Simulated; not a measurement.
Al0.25Ga0.75N (wurtzite type, (0001) cell of 16 atoms) strained to GaN (held in plane at the lattice of GaN; the alloy is one fixed pattern in a 16-atom cell, repeated, and so ordered), space group Cmc2_1.

The geometry comes from a PBE relaxation.

```
CELL_PARAMETERS angstrom
      6.43629     0.00000     0.00000
     -3.21814     5.57399     0.00000
      0.00000     0.00000     5.17475
ATOMIC_POSITIONS crystal
  Al 0.16497 0.33248 0.99826
  Ga 0.16736 0.83368 0.99839
  Ga 0.66743 0.33194 0.99854
  Ga 0.66743 0.83549 0.99854
  N  0.15833 0.32916 0.36905
  N  0.16713 0.83357 0.37885
  N  0.67015 0.32879 0.38118
  N  0.67015 0.84135 0.38118
  Ga 0.33257 0.16806 0.49854
  Ga 0.33257 0.66451 0.49854
  Al 0.83503 0.16752 0.49826
  Ga 0.83264 0.66632 0.49839
  N  0.32985 0.17121 0.88118
  N  0.32985 0.65865 0.88118
  N  0.84167 0.17084 0.86905
  N  0.83287 0.66643 0.87885
```

Level of theory: HSE06 (plane waves to 420 eV, PAW). No spin–orbit coupling. Its k-point mesh 3×3×3, Fermi–Dirac width 0.01 eV. HSE06 ran on meshes of its own (3×3×3); its edges and gaps are taken over the mesh and over extra points off it, mostly where PBE has its edges.

Question: List the levels next to the gap at (-0.016, 0.000, 0.000) of this cell's own (folded) zone, from the top of the valence band (the table ends after a fixed count of bands, which can cut a degenerate set).

Answer: 
```json
[
 {"band": "v4", "E − E_v (eV)": "-0.820"},
 {"band": "v3", "E − E_v (eV)": "-0.032"},
 {"band": "v2", "E − E_v (eV)": "-0.012"},
 {"band": "v1", "E − E_v (eV)": "0.000"},
 {"band": "c1", "E − E_v (eV)": "3.454"},
 {"band": "c2", "E − E_v (eV)": "5.752"},
 {"band": "c3", "E − E_v (eV)": "6.174"},
 {"band": "c4", "E − E_v (eV)": "6.278"}
]
```
